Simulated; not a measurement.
## Cd(GaTe2)2: transverse stress against strain

Cd(GaTe2)2 (I-4, 31.381 Å³/atom and stress up to 0.01 GPa in the relaxed cell, c along z) under a strain ε along a (axis x), the other axes held. PBEsol in a plane-wave DFT program (PAW, default set), 420 eV, 8×8×8 Γ-centred mesh, Fermi-Dirac smearing 0.05 eV; ions are relaxed, or left where forces stay under 0.02 eV/Å, within the symmetry of each cell. Stress is positive for a compressed cell.

Here s stands for strain and y for stress zz.

| strain (%) | stress zz (GPa) |
|---|---|
| -3.00 | ? |
| -1.50 | 0.42 |
| -0.75 | 0.20 |
| 0.00 | 0.01 |
| 0.75 | -0.17 |
| 1.50 | -0.34 |

Fit y against s with a straight line, and predict the withheld value at s = -3.00.

Means: s 0, y 0.024. About the means, the sum of products is -1.4175 and the sum of squares of s is 5.6250; the slope is their ratio. Least squares gives y = 0.024 - 0.2520·s. Residuals (row less fit): 0.018, -0.013, -0.014, -0.005, 0.014; standard error 0.017 (degrees of freedom: 3). The slope gives the elastic constant C13 = 25.2 ± 0.7 GPa (± standard error of the fit, which holds the terms cut off). At the withheld row, y = 0.024 - 0.2520 × (-3.00) = 0.780 GPa. The calculation gives 0.88 GPa, 0.100 GPa above the prediction (8.2 % of the range of y with the withheld value included). The row lies outside the fitted rows, so this is an extrapolation. From the scatter of the fitted rows alone, a prediction at this place has a standard error of 0.029 GPa, so the miss is 3.4 times that.

A polynomial of degree 2 through the 7 other runs of the series gives 0.88 there, so most of the miss is curvature that the fit leaves out. The start is a measured cell from the literature; how it stands against other phases or cation orders wasn't checked. Spin-orbit coupling is left out, which can shift these values for the heavy elements here. Rows are the converged runs of the series near zero and its far end; series whose fitted rows scatter by over a few per cent of the range, as at a crossing or softening among them, aren't shown in this form, nor equations of state whose B0' disagrees with the runs' pressures. Most that stay on the fit to the last digits aren't either.
